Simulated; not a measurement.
**ZnSnO3: pressure series**

Consider ZnSnO3 (space group R3c, No. 161; a = 5.2783 Å, c = 14.0099 Å (hexagonal axes)).

Cell and atoms are relaxed at each pressure.

The values are results of PBEsol (PAW, no spin-orbit coupling), not measurements.

```
P (GPa)  V (Å³/atom)
-------  -----------
-2.00         11.396
-1.01         11.331
3.00          11.089
7.00          10.872
15.00         10.493
29.99          9.916
49.99          9.298
75.00          8.655
100.00         8.143
```

Question: Fit a third-order Birch–Murnaghan equation of state.

Answer: Least squares on P(V) = (3B₀/2)[(V₀/V)^(7/3) − (V₀/V)^(5/3)]·[1 + (3/4)(B₀′ − 4)((V₀/V)^(2/3) − 1)] gives V₀ = 11.26 Å³/atom, B₀ = 200 GPa and B₀′ = 3.0. These are parameters of one fit over the whole range up to 100 GPa: the rows around zero pressure show a softer crystal than this B₀, so it isn't the bulk modulus at zero pressure.

Between the base and pressure 15 GPa the gap moves from 1.25 eV to 1.67 eV, a mean slope of 28 meV/GPa.

Load acts through the strain it causes; cell and atoms are relaxed under it. Whether these cells are dynamically stable was not tested. No other phases were tried under pressure.
